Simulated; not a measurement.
```
CELL_PARAMETERS angstrom
     11.60360     0.00197     0.03135
      0.00003     3.86562    -0.17701
      2.01318    -0.38817    29.37884
ATOMIC_POSITIONS crystal
  Si 0.66132 0.88744 0.08852
  Si 0.32785 0.88595 0.08505
  Si 0.99443 0.88736 0.08851
  Si 0.50649 0.86499 0.04082
  Si 0.16621 0.86478 0.04021
  Si 0.83582 0.86557 0.04326
  Si 0.81053 0.42923 0.18113
  Si 0.47570 0.42936 0.18086
  Si 0.14580 0.42966 0.18188
  Si 0.65107 0.40847 0.13522
  Si 0.31871 0.40768 0.13332
  Si 0.98755 0.40850 0.13553
  Si 0.62621 0.97099 0.27400
  Si 0.29609 0.97192 0.27493
  Si 0.95907 0.97148 0.27416
  Si 0.46819 0.95027 0.22729
  Si 0.13687 0.95073 0.22868
  Si 0.80151 0.95010 0.22755
  Si 0.77349 0.51412 0.36800
  Si 0.44644 0.51362 0.36934
  Si 0.11099 0.51348 0.36492
  Si 0.61767 0.49193 0.32063
  Si 0.28926 0.49288 0.32139
  Si 0.94916 0.49247 0.32073
  Si 0.59340 0.05628 0.46756
  Si 0.25778 0.04772 0.45830
  Si 0.92875 0.05088 0.45638
  Si 0.43955 0.03506 0.41658
  Si 0.10307 0.03442 0.41053
  Si 0.76251 0.03564 0.41498
  Si 0.76345 0.66087 0.55293
  Si 0.39708 0.64254 0.55246
  Si 0.07422 0.67387 0.54810
  Si 0.58653 0.57840 0.51774
  Si 0.24843 0.56789 0.50520
  Si 0.92227 0.57197 0.50257
  Ba 0.18844 0.18706 0.64571
  Ba 0.67831 0.18942 0.65156
  Ti 0.44137 0.69157 0.65672
  Ti 0.92767 0.68821 0.65275
  O  0.80535 0.66575 0.60609
  O  0.33538 0.66601 0.60545
  O  0.56202 0.67590 0.61859
  O  0.05666 0.66491 0.60515
  O  0.42067 0.19477 0.66501
  O  0.92053 0.18967 0.65784
  Ba 0.90467 0.23363 0.75290
  Ba 0.40278 0.23540 0.75612
  Ti 0.15234 0.73151 0.74765
  Ti 0.66087 0.73308 0.75115
  O  0.53837 0.71577 0.71255
  O  0.03985 0.71035 0.70281
  O  0.27684 0.71376 0.70760
  O  0.78418 0.71277 0.70687
  O  0.14518 0.23574 0.75728
  O  0.65237 0.23658 0.75921
  Ba 0.63045 0.27920 0.85373
  Ba 0.12907 0.27841 0.85201
  Ti 0.88183 0.77734 0.84951
  Ti 0.37804 0.77872 0.85267
  O  0.26677 0.75941 0.80960
  O  0.76612 0.75809 0.80676
  O  0.00695 0.75825 0.80707
  O  0.50673 0.76090 0.81289
  O  0.87576 0.28051 0.85639
  O  0.37361 0.28323 0.86244
  Ba 0.35495 0.32851 0.96277
  Ba 0.85718 0.32279 0.94982
  Ti 0.60509 0.82229 0.94947
  Ti 0.10954 0.82153 0.94799
  O  0.99166 0.80320 0.90632
  O  0.48653 0.80636 0.91355
  O  0.73758 0.80414 0.90851
  O  0.24107 0.80586 0.91251
  O  0.61312 0.32632 0.95782
  O  0.09765 0.32555 0.95595
```

The first 36 atoms are the substrate (Si), the rest the film (BaTiO3-t).

Computed with PBE (plane waves to 420 eV, PAW). Scalar-relativistic, without spin–orbit coupling; PBE gaps are too small against experiment. Its k-point mesh 2×6×1, Fermi–Dirac width 0.05 eV.

Task: Describe the bonding at the interfaces and the field in the substrate.

Result: A periodic stack without vacuum, tetragonal BaTiO3 (1 0 1) on silicon (0 0 1) (film strained to the substrate, faces as cut): substrate slab Si36, film Ba8Ti8O24, surface cells [[-3, 0], [-1, -1]] and [[0, 2], [-1, 0]], film strained by -3.0 and +0.2 %, faces Si/Si and O/BaOTi as cut (like faces can put a slab off its formula).
interface area: 44.9 Å²
period: 29.32 Å
gaps between the outermost planes at the two interfaces: 1.53 and 2.27 Å
Ba–Si contacts across the interfaces within 1.22 times the sum of covalent radii: 10, mean 3.57 Å
Si–Ti contacts across the interfaces within 1.22 times the sum of covalent radii: 3, mean 2.94 Å
O–Si contacts across the interfaces within 1.22 times the sum of covalent radii: 3, mean 1.67 Å
two interfaces: unlike
gap of the whole stack: none in PBE on this mesh (filled and empty bands overlap)
spin-polarised check at this geometry: falls back to no moment
slope of the mean potential energy in the substrate: -5.3 MV/cm × e
